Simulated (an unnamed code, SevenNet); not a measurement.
Ladder of methods for the equilibrium lattice constant a of fluorite CoSi2

Reference value: 5.365 Å (measured, room temperature, not corrected to a static lattice; as tabulated in Hegde and Bowen (2014), arXiv:1405.1317).

```tsv
level (code)	value (Å)	difference (%)
SevenNet-l3i5 (SevenNet)	5.367	+0.04
LDA (unnamed code)	5.274	-1.70
PBE (unnamed code)	5.360	-0.09
PBEsol (unnamed code)	5.312	-0.99
PBE-D3(BJ) (unnamed code)	5.304	-1.14
rVV10 (unnamed code)	5.384	+0.35
r²SCAN (unnamed code)	5.315	-0.93
HSE06 (unnamed code)	5.296	-1.29
PBE0 (unnamed code)	5.294	-1.32
```

The reference is not for a static lattice or low temperature, so close values are not ranked against it. Off by more than 1.25 % (a bound picked here): LDA (-1.70 %), HSE06 (-1.29 %), PBE0 (-1.32 %).

The measured value isn't corrected to a static lattice, so vibrations enter the comparison. A static lattice is as a rule a little smaller than the measured one. The crystal itself was run without spin with LDA, PBE, PBEsol, PBE-D3(BJ), rVV10, r²SCAN, HSE06, PBE0. HSE06: hybrids on metals are sensitive to the k mesh and can open a false gap. PBE0: the run has no spin polarisation, so it can have missed a magnetic state. Cutoffs and k meshes differ between the levels. The unnamed code's density-functional and Hartree–Fock values are scalar-relativistic unless marked +SOC, with PAW data made under PBE.

Machine-learned potentials (SevenNet-l3i5) are trained on DFT data, which may include these solids.

Differences are worked out from the printed values.

The unnamed code is a first-principles code.
